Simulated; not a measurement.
Surface energy of the (111) surface of bcc Fe, ferromagnetic in its 1x1 cell, outermost plane spacing 0.82 Å in the ideal cut, worked from total energies, which count from the potentials' own zero.

Method: PBE (plane waves to 420 eV, PAW).

Set-up: 13 atoms, 9.8 Å thick at the start (thin: gaps and levels are the slab's own); mesh 11x11x1; 0.1 eV smearing; dipole correction on; all atoms relaxed; start symmetry kept, larger cells not searched; spin-polarised, no spin-orbit, no U.

```
quantity                                             value
------------------------------------------  --------------
slab, Fe13                                  -58241.4815 eV
bulk cell, Fe, on the slab's in-plane mesh   -4480.4849 eV
area of one face                                 13.879 Å²
```

Task: What surface energy follows, as the mean over the slab's two faces?

Result: the slab holds N = 13 bulk cells, so E(slab) − N·E(bulk) = 4.822 eV. Divided by 2A = 27.76 Å² this is 173.7 meV/Å², and with 1 eV/Å² = 16.02 J/m², γ = 2.78 J/m².
